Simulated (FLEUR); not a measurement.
# Convergence study of the k-point mesh for Sn (Im-3m, 1 atom in the cell)

```
CELL_PARAMETERS angstrom
     -1.88897     1.88897     1.88897
      1.88897    -1.88897     1.88897
      1.88897     1.88897    -1.88897
ATOMIC_POSITIONS crystal
  Sn 0.00000 0.00000 0.00000
```

Level of theory: LDA (Perdew-Zunger), all-electron FLAPW (FLEUR), scalar-relativistic valence.

Base settings: Kmax = 3.8 1/bohr; GmaxXC = 15.2 1/bohr; xcFunctional = pz; jspins = 1; l_soc = F; mode = hist; fermiSmearingEnergy = 0.00367493 Htr; mesh (inpgen div1-3) = 8 8 8; inpgen gamma flag = true; Gmax = 15.2 1/bohr.

Moved along: kpt_gamma.

Only quantities that move along the ladder and can be compared are tabulated.

Core times come from one kind of shared machine, to one figure; runs under 30 s give none.

The starting cell comes from a database of computed structures (which also holds hypothetical and non-ambient phases and stackings), without a prior relaxation at this level. Its lattice was rescaled by up to half a per cent. Values depend on the basis (sphere radii, cutoffs, local orbitals), which need not be converged.

Steps (kpt_div): 2 2 2; 3 3 3; 5 5 5; 6 6 6; 7 7 7; 8 8 8; 9 9 9; 11 11 11; 16 16 16; 19 19 19; 24 24 24; 27 27 27; 33 33 33.

Question: What is the coarsest kpt_div that holds the free energy within 2 meV/atom of the last step, with all finer ones?

Answer: 16 16 16, at about 0.3 of the last step's time; the step before is off by 4.5 meV/atom.

```tsv
kpt_div	free energy less the last step's (meV/atom)	core time / last (rough)
2 2 2	-1705.73	–
3 3 3	-5.15	–
5 5 5	191.35	–
6 6 6	-22.56	–
7 7 7	-30.04	–
8 8 8	9.63	–
9 9 9	-8.43	–
11 11 11	4.51	–
16 16 16	0.94	0.3
19 19 19	-1.00	0.6
24 24 24	-0.45	0.8
27 27 27	-0.05	0.6
33 33 33	0.00	1
```

Left out of this page: 1 run of the series failed or unconverged.
